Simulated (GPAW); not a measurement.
**Convergence test for Bi4Se3 (R-3m, 7 atoms in the cell)**

```
CELL_PARAMETERS angstrom
      2.14261     1.23704    13.88349
     -2.14261     1.23704    13.88349
      0.00000    -2.47407    13.88349
ATOMIC_POSITIONS crystal
  Bi 0.28867 0.28867 0.28867
  Bi 0.71133 0.71133 0.71133
  Bi 0.14596 0.14596 0.14596
  Bi 0.85404 0.85404 0.85404
  Se 0.00000 0.00000 0.00000
  Se 0.41404 0.41404 0.41404
  Se 0.58596 0.58596 0.58596
```

Method of the run: LDA (Perdew-Wang 92), GPAW PAW datasets LDA (gpaw-data 1.0.1) (plane waves; GPAW).

The starting cell comes from a database of computed structures (which also holds hypothetical and non-ambient phases and stackings), without a prior relaxation at this level. The run gives no clean gap (levels at the Fermi energy touch, overlap or are partly filled at this smearing), which alone does not show that the compound is a metal.

Held fixed: mode = pw; ecut = 550 eV; xc = LDA; mesh shift (steps) = 0 0 0; occupations.name = marzari-vanderbilt; occupations.width = 0.2 eV; nbands = -11; convergence.density = 1e-05 e/electron; symmetry.symmorphic = false; symmetry.tolerance = 0.0005; maxiter = 120.

ΔF is the free energy per atom less that of the last row (5 5 5).

The series runs over kpts = 1 1 1; 2 2 2; 3 3 3; 4 4 4; 5 5 5.

### Question
From which setting on does the energy stay within 5 meV/atom of the last one?

### Answer
From kpts = 4 4 4 on; the one before it is off by 11 meV/atom. Only the last setting checks this, so the series should go further.

### Question
From which setting on does the largest force stay within 0.01 eV/Å of the last one?

### Answer
From kpts = 4 4 4 on; the one before it is off by 0.039 eV/Å. Only the last setting checks this, so the series should go further.

```
kpts   ΔF (meV/atom)  pressure (GPa)  largest force (eV/Å)  k-points  plane waves
-----  -------------  --------------  --------------------  --------  -----------
1 1 1         3403.3           19.85                 1.137         1         3255
2 2 2          164.3           -1.65                 0.550         4         6509
3 3 3           10.5           -2.92                 0.067         6         6509
4 4 4          -0.97           -3.00                 0.035        13         6509
5 5 5           0.00           -2.94                 0.028        19         6509
```
